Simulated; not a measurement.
## LiCl: response to strain

The reference is LiCl in the rock salt structure (space group Fm-3m, No. 225; a = 5.1504 Å). Axes: x, y, z lie along the cube axes.

Strains are applied to the cell and any free atomic positions relax; under biaxial strain the out-of-plane vector relaxes too.

Computed with an electronic-structure code, PBE, PAW, cutoff 420 eV, without spin-orbit coupling.

Notes on the quantities. in-plane stress: mean in-plane stress (compression positive).

| variant | shortest interatomic distance | in-plane stress | ratio −ε⊥/ε∥ |
|---|---|---|---|
| base | 2.575 Å | – | – |
| biaxial strain −2.50 %, plane normal [111], relaxed out of plane | ___ | ___ | 0.47 |
| biaxial strain −1.67 %, plane normal [111], relaxed out of plane | 2.554 Å | +1.3 GPa | 0.48 |
| biaxial strain −1.25 %, plane normal [111], relaxed out of plane | 2.559 Å | +1.0 GPa | 0.48 |
| biaxial strain −0.83 %, plane normal [111], relaxed out of plane | 2.564 Å | +0.6 GPa | 0.48 |
| biaxial strain −0.42 %, plane normal [111], relaxed out of plane | 2.570 Å | +0.3 GPa | – |
| biaxial strain +0.83 %, plane normal [111], relaxed out of plane | 2.586 Å | -0.6 GPa | 0.47 |
| biaxial strain +1.25 %, plane normal [111], relaxed out of plane | 2.592 Å | -0.9 GPa | 0.47 |
| biaxial strain +2.08 %, plane normal [111], relaxed out of plane | 2.603 Å | -1.4 GPa | 0.47 |
| biaxial strain +2.50 %, plane normal [111], relaxed out of plane | 2.608 Å | -1.6 GPa | 0.47 |

Some entries are withheld; estimate them.


- biaxial strain −2.50 %, plane normal [111], relaxed out of plane, shortest interatomic distance: 2.543 Å
- biaxial strain −2.50 %, plane normal [111], relaxed out of plane, in-plane stress: +2.0 GPa

No phonon test of stability was made.
